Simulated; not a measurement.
Base system: BN in the h-BN type structure (space group P6_3/mmc, No. 194; a = 2.5058 Å, c = 6.6162 Å; layered, stacked along the Cartesian z axis). Axes: x lies along a and z along c of the hexagonal cell.

Modification: uniaxial stress, 5 GPa compression along x, with the cell and atoms free to relax against it.

Levels (PAW, earlier PAW set): PBE-D3(BJ) (420 eV, no SOC); r2SCAN (500 eV, scalar-relativistic without spin-orbit coupling); HSE06 (420 eV, no spin-orbit coupling); PBE+SOC (420 eV, with spin-orbit coupling).

One geometry, relaxed with PBE-D3(BJ), under each level:

```csv
level,band gap,lowest conduction level above the VBM at special points,electron mass
PBE-D3(BJ),4.22 eV,Y 4.22 eV; S 4.25 eV; E₀ 4.61 eV; A₀ 4.61 eV,"2.0 mₑ along x, 0.26 mₑ along y, 3.0 mₑ along z (at Y)"
r2SCAN,4.77 eV,Y 4.77 eV; S 4.80 eV; E₀ 5.26 eV; A₀ 5.26 eV,–
HSE06,5.51 eV,Y 5.51 eV; S 5.55 eV; E₀ 6.01 eV; Γ 6.40 eV,–
PBE+SOC,4.22 eV,Y 4.22 eV; S 4.25 eV; E₀ 4.61 eV; A₀ 4.61 eV,"2.0 mₑ along x, 0.26 mₑ along y, 3.0 mₑ along z (at Y)"
```

Single points use the geometry relaxed with PBE-D3(BJ). HSE06 gaps are upper bounds (no full band path). Differences between runs with and without spin-orbit coupling are approximate. Load acts through the strain it causes; cell and atoms are relaxed under it. Masses are band curvatures over ±0.01 Å⁻¹ around the edge. Beyond what the load breaks, stability against distortions was not tested. Labels are those of the standard path for the cell's own space group.
